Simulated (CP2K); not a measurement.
## A short convergence ladder for Tl (Im-3m, 1 atom in the cell)

```xyz
1
Lattice="3.3709 0.0000 0.0000 -1.1236 3.1782 0.0000 -1.1236 -1.5891 2.7524" Properties=species:S:1:pos:R:3 pbc="T T T"
Tl     0.0000     0.0000     0.0000
```

Base method: LDA (Pade form), GPW, DZVP-MOLOPT-SR-GTH basis, GTH-PADE potentials (GTH_POTENTIALS) in CP2K.

Base settings: CUTOFF = 500 Ry; REL_CUTOFF = 50 Ry; SMEAR/METHOD = GAUSSIAN; SIGMA = 0.1 eV; KPOINTS/SCHEME = MONKHORST-PACK 6 6 6; GAMMA_CENTERED = T; XC_FUNCTIONAL = PADE; Tl/BASIS_SET = DZVP-MOLOPT-SR-GTH-q13; Tl/POTENTIAL = GTH-PADE-q13; METHOD = GPW.

**The size of a vacancy's supercell**

On Tl (Im-3m, 2 atoms in the cell), and larger cells.

Steps: 2 x 1 x 1 supercell, one Tl atom taken out, nothing relaxed; 2 x 2 x 1 supercell, one Tl atom taken out, nothing relaxed; and so on, with the mesh thinned in proportion.

Only quantities that move along the ladder and can be compared are tabulated.

| atoms | unrelaxed vacancy energy (eV) |
|---|---|
| 2 | 0.669 |
| 4 | 0.870 |
| 8 | 0.914 |

Smallest size that holds the unrelaxed vacancy energy within 0.1 eV of the last step, with all finer ones: 4; the step before is off by 0.24 eV. This isn't convergence to an isolated vacancy: the 2-atom cell empties whole planes of neighbouring sites and the 4-atom cell whole rows, and even at 8 atoms the vacancies are only two neighbour distances apart, with no larger cell to test against.

On the base run: the starting cell comes from a database of computed structures (which also holds hypothetical and non-ambient phases and stackings), without a prior relaxation at this level. Its lattice was rescaled by up to half a per cent. Values carry the incompleteness of an atom-centred basis.
